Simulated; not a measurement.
```yaml
crystal:
  lattice:
    - [4.03887, 0.00000, 0.00000]
    - [0.00000, 4.03887, 0.00000]
    - [0.00000, 0.00000, 34.76072]
  atoms:
    - { symbol: Ca, position: [0.00000, 0.00000, 0.00007] }
    - { symbol: S, position: [0.50000, 0.50000, 0.99906] }
    - { symbol: Ca, position: [0.50000, 0.50000, 0.08167] }
    - { symbol: S, position: [0.00000, 0.00000, 0.08188] }
    - { symbol: Ca, position: [0.00000, 0.00000, 0.16395] }
    - { symbol: S, position: [0.50000, 0.50000, 0.16388] }
    - { symbol: Ca, position: [0.50000, 0.50000, 0.24601] }
    - { symbol: S, position: [0.00000, 0.00000, 0.24609] }
    - { symbol: Ca, position: [0.00000, 0.00000, 0.32830] }
    - { symbol: S, position: [0.50000, 0.50000, 0.32808] }
    - { symbol: Ca, position: [0.50000, 0.50000, 0.40990] }
    - { symbol: S, position: [0.00000, 0.00000, 0.41090] }
    - { symbol: Y, position: [0.00000, 0.00000, 0.49373] }
    - { symbol: As, position: [0.50000, 0.50000, 0.49450] }
    - { symbol: Y, position: [0.50000, 0.50000, 0.57868] }
    - { symbol: As, position: [0.00000, 0.00000, 0.57826] }
    - { symbol: Y, position: [0.00000, 0.00000, 0.66277] }
    - { symbol: As, position: [0.50000, 0.50000, 0.66286] }
    - { symbol: Y, position: [0.50000, 0.50000, 0.74719] }
    - { symbol: As, position: [0.00000, 0.00000, 0.74710] }
    - { symbol: Y, position: [0.00000, 0.00000, 0.83128] }
    - { symbol: As, position: [0.50000, 0.50000, 0.83170] }
    - { symbol: Y, position: [0.50000, 0.50000, 0.91623] }
    - { symbol: As, position: [0.00000, 0.00000, 0.91547] }
```

The numbers are results of PBE (plane waves to 420 eV, PAW), not measurements. Scalar-relativistic, without spin–orbit coupling. Its k-point mesh 9×9×1, Fermi–Dirac width 0.05 eV.

This cell holds two materials in layers. Name them. One is strained to fit the other's in-plane lattice: give the strain of its bulk when held so, in plane and along the relaxed normal, against its free crystal.

A (001) superlattice of 6 layers of CaS and 6 of YAs (both in the rock salt type), in-plane lattice that of CaS; the cell holds Ca6S6Y6As6.
```
Quantity                                                                               Result
----------------------------------------------------------------------  ---------------------
strain of bulk YAs held on this lattice, in plane and along the normal  -1.94 %, then +0.52 %
```
